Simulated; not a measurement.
Band offsets of ZnO less AlN at a (10-10) junction, both in the wurtzite type on the lattice of ZnO strained by -1 %, plain interfaces, from a 4/4 superlattice relaxed at PBE. Every level ran on that geometry; hybrids on coarser meshes.

Values marked by level come from PBE (plane waves to 420 eV, PAW); r2SCAN (plane waves to 500 eV, PAW); HSE06 (plane waves to 420 eV, PAW); HSE06 with spin-orbit coupling (plane waves to 420 eV, PAW). Geometries and values that name no level are of the first. Values not marked SOC have no spin–orbit coupling; PBE gaps are too small against experiment. Its k-point mesh 7×5×1, Fermi–Dirac width 0.01 eV. HSE06 ran on meshes of its own (6×4×4, 5×3×1, 5×3×3); its edges and gaps are taken over the mesh and over extra points off it, mostly where PBE has its edges.

| level | valence offset (eV) | conduction offset (eV) | alignment |
|---|---|---|---|
| PBE | -0.17 | -2.81 | – |
| r2SCAN | -0.23 | -3.06 | – |
| HSE06 edges, PBE line-up | … | … | – |
| HSE06 | … | … | – |
| HSE06+SOC | … | … | – |

Fill in the missing entries.


- HSE06 edges, PBE line-up, valence offset (eV): -0.52
- HSE06 edges, PBE line-up, conduction offset (eV): -2.78
- HSE06, valence offset (eV): -0.63
- HSE06, conduction offset (eV): -2.89
- HSE06+SOC, valence offset (eV): -0.63
- HSE06+SOC, conduction offset (eV): -2.89

Against the last row, PBE's valence offset differs by +0.46 eV and its conduction offset by +0.08 eV (PBE less that row).
